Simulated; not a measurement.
System: antifluorite Li2Te. Method: PBE0-D3(BJ) (PAW).

Input file:

Input:
```yaml
crystal:
  lattice:
    - [0.0, 3.1529811689, 3.1529811689]
    - [3.1529811689, 0.0, 3.1529811689]
    - [3.1529811689, 3.1529811689, 0.0]
  atoms:
    - { symbol: Li, position: [0.25, 0.25, 0.25] }
    - { symbol: Li, position: [0.75, 0.75, 0.75] }
    - { symbol: Te, position: [0.0, 0.0, 0.0] }
basis:
  ecutwfc: 460
  ecutrho_ratio: 4
  xc_grid: 2
kpoints:
  mp_grid: { grid: [8, 8, 8] }
hamiltonian:
  xc: pbe0
  dispersion: d3bj
  pseudopotentials: { kind: paw }
scf:
  occupations: { method: fermi_dirac, width: 0.01 }
  convergence: { dr2_threshold: 0.0000000003 }
output:
  forces: true
  stress: true
  eigenvalues: true
```

Output (set-up and result lines):

```
WARN output.stress: scf.exx.energy_threshold = 1e-6 eV is looser than the 3e-8 eV advised for a stress under a hybrid functional (1e-8 eV for each atom of the …
Crystal: 3 atoms, lattice volume = 62.689 Å³
Basis set: ecut = 460 eV, 1411 PW (Γ), exchange–correlation on 64×64×64 points (8 copies of the dense FFT grid, shifted against one another)
Bands: 15, of which v1, the nominal top of the filled ones, is band 11 counted from 1 (10 counted from 0)
Symmetry: 48 space group operations
Space group: Fm-3m (ITA 225), of the structure as read, at distance tolerance 4.0e-5 Å
k-points: 29 of 512
Functional: x = pbe(κ = 0.804, μ = 0.2195149727645171), c = pbe(β = 0.06672455060314922), warm-up for x = 0.75 pbe(κ = 0.804, μ = 0.2195149727645171) + 0.25 exact, c = pbe(β = 0.06672455060314922)
SCF iter   1: F=—  HF=-7393.367598 eV  |F-HF|=—  |Δ(HF+E_count)|=         —  Δρ=8.81e-4  dr2=9.86e-4
SCF iter   2: F=-7393.367761 eV  HF=-7393.367712 eV  |F-HF|=4.88e-5  |Δ(HF+E_count)|=   1.14e-4  Δρ=3.07e-4  dr2=5.50e-5
Crystal: 3 atoms, lattice volume = 62.689 Å³
Initial density: handed on by an earlier stage of this run
Functional: x = 0.75 pbe(κ = 0.804, μ = 0.2195149727645171) + 0.25 exact, c = pbe(β = 0.06672455060314922)
  ...
Crystal: 3 atoms, lattice volume = 62.689 Å³
SCF iter   5: F=—  HF=-7397.459776 eV  |F-HF|=—  |Δ(HF+E_count)|=   1.72e-9  Δρ=1.30e-7  dr2=4.10e-10
SCF iter   6: F=-7397.459776 eV  HF=-7397.459776 eV  |F-HF|=1.76e-10  |Δ(HF+E_count)|=   2.07e-9  Δρ=4.18e-7  dr2=2.69e-10
SCF 3 converged in 6 iterations: F = -7397.459776 eV  dr2 = 2.69e-10
Free energy (F): -7397.459776 eV
Internal energy: -7397.459776 eV  (E = F + TS)
E sigma→0 (E₀):  -7397.459776 eV
Fermi energy:    5.619501 eV
--- Forces (eV/Å), atoms counted from 1 ---
  atom   1  Li    -0.00000000    -0.00000000     0.00000000
  atom   2  Li     0.00000000    -0.00000000     0.00000000
  atom   3  Te    -0.00000000    -0.00000000     0.00000000
--- Stress (GPa, compression-positive) ---
        0.008431       0.000000      -0.000000
        0.000000       0.008431       0.000000
       -0.000000       0.000000       0.008431
  P = ⅓ Tr σ = 0.0084 GPa (0.084 kbar)
```

The PAW data were made under PBE.
